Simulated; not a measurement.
Worked example: self-consistent single point of the (100) slab of Ti3Al (cut from a parent of space group no. 194; 16 atoms in the cell) in the unnamed code.

Computed with PBE, PAW files (plane waves; the unnamed code).

```
AlTi3
1.0
    4.67361     0.00000     0.00000
    0.00000     5.80115     0.00000
    0.00000     0.00000    22.26190
Ti Al
12 4
Cartesian
  1.16840   1.42041  10.28431
  3.50521   1.48017   7.00001
  3.50521   4.32098   7.00001
  1.16840   4.38075  10.28431
  1.16840   0.00000   7.84670
  3.50521   2.90058   9.43760
  1.16840   4.32098  15.26189
  3.50521   4.38075  11.97770
  3.50521   1.42041  11.97770
  1.16840   1.48017  15.26189
  1.16840   2.90058  12.82439
  3.50521   0.00000  14.41520
  1.16840   2.90058   7.81250
  3.50521   0.00000   9.47170
  1.16840   0.00000  12.79020
  3.50521   2.90058  14.44940
```

Reference input (self-consistent single point, DFT, PBE, plane waves, PAW files): basis.ecutwfc = 420 eV; kpoints.mp_grid.grid = 9 7 1; hamiltonian.xc = pbe; hamiltonian.pseudopotentials = {kind: paw} (the program's default PAW files); scf.occupations.method = fermi_dirac; scf.occupations.width = 0.1 eV. This run's input differs from it in these lines:

Unnamed-code input:
```diff
@@ -30,3 +30,3 @@
 scf:
-  occupations: { method: fermi_dirac, width: 0.1 }
+  occupations: { method: fermi_dirac, width: 0.2 }
 output:
```

The program printed (abridged):

```
SCF iter   1: F=—  HF=-32155.792100 eV  |F-HF|=—  |Δ(HF+E_count)|=         —  Δρ=5.33e-2  dr2=1.99e2  ethr=3.10e-3  ⟨swp⟩=9.6  Hψ=9824  notcnv=0
all-band conjugate gradients solve this SCF's bands
preconditioner: auto → LDOS
SCF iter   2: F=—  HF=-32153.519809 eV  |F-HF|=—  |Δ(HF+E_count)|=    2.27e0  Δρ=7.25e-2  dr2=3.20e2  ethr=3.10e-3  ⟨swp⟩=9.0  Hψ=9863  notcnv=0  defer=1
   [... lines left out ...]
SCF iter   8: F=—  HF=-32144.830733 eV  |F-HF|=—  |Δ(HF+E_count)|=   2.40e-4  Δρ=8.91e-5  dr2=1.07e-4  ethr=5.90e-7  ⟨swp⟩=2.7  Hψ=3009  notcnv=0
SCF iter   9: F=—  HF=-32144.830749 eV  |F-HF|=—  |Δ(HF+E_count)|=   1.59e-5  Δρ=2.97e-5  dr2=5.06e-6  ethr=6.83e-8  ⟨swp⟩=6.3  Hψ=4576  notcnv=0
SCF iter  10: F=—  HF=-32144.831207 eV  |F-HF|=—  |Δ(HF+E_count)|=   4.58e-4  Δρ=7.83e-6  dr2=3.55e-7  ethr=3.24e-9  ⟨swp⟩=5.3  Hψ=5089  notcnv=0
SCF iter  11: F=-32144.831209 eV  HF=-32144.831208 eV  |F-HF|=1.07e-7  |Δ(HF+E_count)|=   1.16e-6  Δρ=3.56e-6  dr2=6.87e-8  ethr=6.41e-11  ⟨swp⟩=9.1  Hψ=8329  notcnv=0
SCF 1 converged in 11 iterations: F = -32144.831209 eV  dr2 = 6.87e-8
Free energy (F): -32144.831209 eV
Internal energy: -32141.806385 eV  (E = F + TS)
E sigma→0 (E₀):  -32143.318797 eV
Entropy (-TS):   -3.024824 eV (-189.051 meV/atom)
Fermi energy:    3.451750 eV
--- Forces (eV/Å), atoms counted from 1 ---
  atom   1  Ti     0.00000000    -0.02002695    -0.03241112
  atom   2  Ti     0.00000000    -0.29008388     0.43961201
  atom   3  Ti     0.00000000     0.29008388     0.43961201
  atom   4  Ti     0.00000000     0.02002695    -0.03241112
  atom   5  Ti     0.00000000     0.00000000     0.10364091
  atom   6  Ti     0.00000000     0.00000000    -0.27630274
  atom   7  Ti     0.00000000     0.29008388    -0.43961201
  atom   8  Ti     0.00000000     0.02002695     0.03241112
   [... lines left out ...]
  atom  16  Al     0.00000000     0.00000000     0.39946312
--- Stress (GPa, compression-positive) ---
       -2.034872       0.000000       0.000000
        0.000000      -1.659811       0.000000
        0.000000       0.000000      -0.918354
  P = ⅓ Tr σ = -1.5377 GPa (-15.377 kbar)
  The stress holds the Pulay correction. Without it, at fixed plane waves, as pw.x and ABINIT print it: P = -1.5547 GPa
```

The run converged in 11 iterations. Against the reference run the free energy goes down by 68.9 meV/atom and the largest force goes from 0.584 to 0.527 eV/Å.

The starting cell comes from a database of computed structures (which also holds hypothetical and non-ambient phases and stackings), without a prior relaxation at this level. The slab is cut from that crystal, and its faces are unrelaxed. Its lattice was rescaled in the plane by a random factor within 2.5 % of one. Spin polarisation is off.

Cost on one core of a shared machine: roughly 70 s.
